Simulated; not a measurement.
Worked calculations on one periodic cell of amorphous Sb22Se33: Sb22Se33, 55 atoms, volume 1539.2 Å³, made by a melt-quench on the CHGNet potential and relaxed with DFT. It is a model cell: composition and starting density were chosen by hand, and all elements were melted together. Cycles of charging were run to anneal it. The numbers are results of PBE-D3(BJ), scalar-relativistic without spin-orbit coupling, PAW (unnamed code default set, large-core Se) (plane waves to 420 eV), not measurements. Sampling: a 2×2×2 Γ-centred mesh; Fermi-Dirac width 0.05 eV; no spin polarisation. Its volume was relaxed, its shape was free, and it stands at a mean pressure of 0.2 GPa with stress components up to 0.3 GPa; the relaxation ran on one k-point at (1/4, 1/4, 1/4). Its density went from a set 5.25 to 5.70 g/cm³. The cell is small and was quenched far faster than a real film, so it is one sample of the glass.

Neighbours within Sb-Sb 3.34 Å, Sb-Se 3.04 Å, Se-Se 2.76 Å count as bonded. Counted neighbours: Sb: 9 with 3, 9 with 4, 3 with 5, 1 with 6; Se: 21 with 2, 12 with 3.

Problem. Set the mean coordination against the 8 − N rule, and count mechanical constraints (r/2 for stretching, 2r − 3 for bending at each atom with r ≥ 2) against the 3 degrees of freedom.

Solution. The rule gives (22 × 3 + 33 × 2)/55 = 2.40; the cell has 162/55 = 2.95. Summing the constraints over the counted atoms gives 240.0/55 = 4.36 per atom, so by this count the network is rigid and over-constrained. The count takes every angle as intact, which overstates rigidity where angles are soft (at over-coordinated atoms).

Four energies for a hole at PBE on one k-point at (1/4, 1/4, 1/4) (charged cells in a uniform background, spin-polarised): neutral at the neutral geometry -227769.844 eV; charged at the neutral geometry -227776.651 eV; charged and relaxed -227776.690 eV; neutral at the charged geometry -227769.809 eV.

Problem. Find the two relaxation energies and their sum, the reorganisation energy.

Solution. On charging: -227776.651 − (-227776.690) = 0.039 eV. On discharging: -227769.809 − (-227769.844) = 0.035 eV. The sum is 0.074 eV. The carrier's level spreads over 24 of the 55 atoms' worth, more than a fifth of the atoms or a third of the atoms of its main element (six at least), and the sum is small, so it counts as a band carrier, whose relaxation energy shrinks as the cell grows. PBE's self-interaction favours spread-out carriers, so a hybrid can localise more.
